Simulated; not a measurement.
K2NiF4: pressure series

The reference is K$_{2}$NiF$_{4}$ (space group I4/mmm, No. 139; ferromagnetic).

```
K2NiF4
1.0
   -1.99050     1.99050     6.47181
    1.99050    -1.99050     6.47181
    1.99050     1.99050    -6.47181
K Ni F
2 1 4
Direct
  0.35481   0.35481   0.00000
  0.64519   0.64519   0.00000
  0.00000   0.00000   0.00000
  0.00000   0.50000   0.50000
  0.50000   0.00000   0.50000
  0.15448   0.15448   0.00000
  0.84552   0.84552   0.00000
```

Cell and atoms are relaxed at each pressure.

Level of theory: r2SCAN+rVV10 (PAW; 500 eV plane waves; no spin-orbit coupling).

```tsv
pressure (GPa)	volume per atom (Å³/atom)
0	14.652
0.3	14.580
0.7	?
1.5	14.313
3	14.017
5	13.677
7.5	13.307
10	12.990
```

Fit the third-order Birch–Murnaghan form P(V) = (3B₀/2)[(V₀/V)^(7/3) − (V₀/V)^(5/3)]·[1 + (3/4)(B₀′ − 4)((V₀/V)^(2/3) − 1)] (squares taken in P) to the rows shown and predict the withheld row.

Least squares on the printed values gives V₀ = 14.651 Å³/atom, B₀ = 60.5 GPa, B₀′ = 5.3; this predicts 14.488 Å³/atom, and the run gives 14.487 Å³/atom, in agreement.

Load acts through the strain it causes; cell and atoms are relaxed under it. No phonon test of stability was made. Competing high-pressure phases were not computed. No Hubbard U is applied and the magnetic state is the run's own (K2NiF4 ferromagnetic); other magnetic orders, which need larger cells, were not tried and can change the gap.
